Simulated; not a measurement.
Start from GaN (space group P-6m2, No. 187; a = 2.9794 Å, c = 2.6868 Å; a hypothetical phase, not in the database extracts checked; relaxed with 0.1 eV smearing). Axes: x lies along a and z along c of the hexagonal cell.

Computed with Kohn–Sham DFT with the PBE functional, run with PAW and 420 eV plane waves, no spin-orbit coupling.

Base values:

- Volume per atom: 10.33 Å³

The change: biaxial strain −2.38 %, plane normal [001], relaxed out of plane (Cartesian); in-plane vectors clamped, the third vector and the atoms free.

Question: Estimate the effect on the volume per atom.

Answer: The volume per atom drops by 0.453 Å³ to 9.87 Å³.

Whether these cells are dynamically stable was not tested. All final runs are without spin polarisation.
